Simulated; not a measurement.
# Al vacancy + H interstitial + H interstitial in fcc Al

Method: PBE, PAW (plane waves to 420 eV). Set-up: 108-site cell; 4×4×4 shifted k-points; start: the Al site; off centre in the vacancy; off centre in the vacancy; energies good to tenths of an eV; the relaxation kept the symmetry of the starting site; relaxed from one start, so a lower configuration may exist.

Neighbours after relaxation, in Å: of the emptied site: H 1.44, H 1.44; of the H atom: Al 2.05, Al 2.05, Al 2.05, Al 2.05, Al 2.66, H 2.87; of the H atom: Al 2.05, Al 2.05, Al 2.05, Al 2.05, Al 2.66, H 2.87.

Formation energies E_f are those of the neutral cell. Chemical conditions: impurity bounded by its compound with the host (Δμ(Al) = 0.00 eV, Δμ(H) = -0.003 eV, bounded by AlH3 (R-3c); only phases computed here count, gases as isolated molecules at 0 K). Reference phases: Al: fcc Al, H: H2 molecule in a box.

The name describes the start; the neighbours show where the atoms ended.

```json
[
 {"charge": "0", "moment (μB)": "not spin-polarised", "point group": "D4h", "largest move off a lattice site (Å)": "0.07", "E_f, impurity bounded by its compound with the host (eV)": "1.81"}
]
```

Point groups are those of the whole cell at tolerances of 0.03 and 0.1 Å ("near" where only the looser one holds); none is given for unsettled states.
